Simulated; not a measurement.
H on the 1x1 (001) surface of TaAs (cut with top plane As), one in a 1x1 cell, energies for each (12.0 Å²). Energies are against ½ H2(g), without zero-point or thermal terms; each row is named by its start (#2, #3: further inequivalent places of a kind).

Host crystal: TaAs, a metal or without a clear band gap (PBE).

Calculation: PBE (plane waves to 420 eV, PAW).

Q: Which site binds most strongly?
(A) bridge As-As (span 3.5 Å)
(B) over Ta at depth 1.0 Å
(C) bridge As-As (span 3.5 Å) #2
(D) top As

A: D, top As. Adsorption energies: top As 0.24 eV; over Ta at depth 1.0 Å 0.28 eV; bridge As-As (span 3.5 Å) 1.24 eV; bridge As-As (span 3.5 Å) #2 1.28 eV.
